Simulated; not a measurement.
OH on the 1x1 (110) surface of bcc W, one in a 1x1 cell, energies for each (7.2 Å²). Energies are against H2O(g) − ½ H2(g), without zero-point or thermal terms; each row is named by its start.

Computed with PBE (plane waves to 420 eV, PAW).

Model: slab of 4 W atoms, 6.6 Å thick at the start under the adsorbate (thin: gaps and levels are the slab's own), 12x12x1 mesh, Fermi-Dirac 0.1 eV, dipole correction, 2 atoms held, the rest relaxed; each run with such symmetry as its start has; spin where the adsorbate may keep a moment, no spin-orbit, no U, no dispersion correction.

A negative adsorption energy means that the adsorbate is more stable on the surface than in its reference. Starts that drift may end in the same place. Heights count from the host atoms within 0.3 Å of the top one.

| starting site | E_ads (eV) | height (Å) | nearest host atom (Å) | bonded to | Δ work function (eV) | lateral drift (Å) | moment (μB) |
|---|---|---|---|---|---|---|---|
| top W | -0.73 | 1.92 | W 1.92 | W | -0.21 | 0.1 | 0.0 |
| hollow W-W-W | -0.93 | 1.67 | W 2.17 | 2 W | -1.44 | 1.0 | – |
| bridge W-W (span 2.8 Å) | -0.93 | 1.67 | W 2.17 | 2 W | -1.46 | 0.0 | – |
| bridge W-W (span 3.2 Å) | -0.93 | 1.67 | W 2.17 | 2 W | -1.47 | 1.4 | – |
